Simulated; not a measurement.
```xyz
28
Lattice="4.6174 0.0000 0.0000 0.0000 6.5300 0.0000 0.0000 0.0000 31.8728" Properties=species:S:1:pos:R:3 pbc="T T T"
Ca     0.0000     0.0000     0.1156
Te     0.0000     3.2650     0.0246
Ca     2.3087     3.2650     2.2067
Te     2.3087     0.0000     2.2510
Ca     0.0000     0.0000     4.4990
Te     0.0000     3.2650     4.4811
Ca     2.3087     3.2650     6.7123
Te     2.3087     0.0000     6.7123
Ca     0.0000     0.0000     8.9257
Te     0.0000     3.2650     8.9435
Ca     2.3087     3.2650    11.2179
Te     2.3087     0.0000    11.1736
Ca     0.0000     0.0000    13.3090
Te     0.0000     3.2650    13.4000
Na     2.3087     3.2650    15.5758
I      2.3087     0.0000    15.6824
Na     0.0000     0.0000    18.1005
I      0.0000     3.2650    18.0355
Na     2.3087     3.2650    20.3104
I      2.3087     0.0000    20.3403
Na     0.0000     0.0000    22.6487
I      0.0000     3.2650    22.6487
Na     2.3087     3.2650    24.9870
I      2.3087     0.0000    24.9572
Na     0.0000     0.0000    27.1970
I      0.0000     3.2650    27.2619
Na     2.3087     3.2650    29.7216
I      2.3087     0.0000    29.6151
```

Method: PBE (plane waves to 420 eV, PAW). Spin–orbit coupling is left out; with elements this heavy it can move edges by tenths of an eV. Its k-point mesh 5×4×1, Fermi–Dirac width 0.01 eV.

Problem. This cell holds two materials in layers. Name them, and give its gap and band alignment.

Solution. A (110) superlattice of 7 layers of CaTe and 7 of NaI (both in the rock salt type), in-plane lattice that of NaI; the cell holds Ca7Te7Na7I7. Offsets are the edge of NaI less that of CaTe.
```
Property                                                                         Result
------------------------------------------------------------------  -------------------
PBE gap of the superlattice over the mesh and listed points off it              1.90 eV
valence offset, NaI less CaTe (PBE)                                            -1.71 eV
conduction offset, NaI less CaTe (PBE)                                         +0.34 eV
alignment (PBE)                                                     type I (straddling)
```
